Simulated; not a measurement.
N vacancy (broken-bond start) in wurtzite GaN: one set of geometries, relaxed with PBE, evaluated (PAW, plane waves to 420 eV, 500 eV under r2SCAN) with PBE, r2SCAN.

Details: 96-site cell; 2×2×2 shifted k-points; start: the N site; a neighbour pushed 0.95 Å away from the vacancy; not converged in cell size; in the neutral cell the extra electron sits in a host conduction band, and band filling, which raises the formation energy on this k-mesh, isn't corrected; flagged in the runs: a host whose relaxation on this sampling wasn't shown to rest.

```json
[
 {"quantity": "host gap (eV)", "PBE": "1.71", "r2SCAN": "___"},
 {"quantity": "ε(+2/+1) above the VBM (eV)", "PBE": "not bound", "r2SCAN": "not settled"},
 {"quantity": "carrier at charge +2", "PBE": "hole in a host band", "r2SCAN": "not settled"},
 {"quantity": "neutral formation energy against N2 molecule in a box (eV)", "PBE": "3.72", "r2SCAN": "___"}
]
```

Task: Given the lower rungs, what does r2SCAN give?

Result: 
- host gap (eV), r2SCAN: 2.12
- neutral formation energy against N2 molecule in a box (eV), r2SCAN: 4.49

"Not bound" means that the carrier spreads over host band states in this cell; a shallow level, bound over tens of ångströms, can't be resolved here.

The program is a quantum-chemistry and plane-wave code.
